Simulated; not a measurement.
**Response to strain in Li2S**

Consider Li2S in the anti-fluorite structure (space group Fm-3m, No. 225; a = 5.655 Å). Axes: x, y, z lie along the cube axes.

Strains are applied to the cell and any free atomic positions relax; under biaxial strain the out-of-plane vector relaxes too.

Method: PBEsol, spin-orbit coupling left out.

```csv
"biaxial strain, plane normal [111], relaxed out of plane (%)",out-of-plane strain (%)
-2.5,1.14
-2.08,0.94
-1.67,0.75
-1.25,?
-0.83,0.37
-0.42,0.19
0,0.00
```

Task: Fit ε⊥ = −νε + γε² (strains in %) to the rows shown and predict the withheld row.

Result: Least squares on the printed values gives ν = 0.44 (the biaxial Poisson response) and γ = 0.006 (largest residual 0.00 %); this predicts 0.56 %, and the run gives 0.56 %, in agreement.

Whether these cells are dynamically stable was not tested.
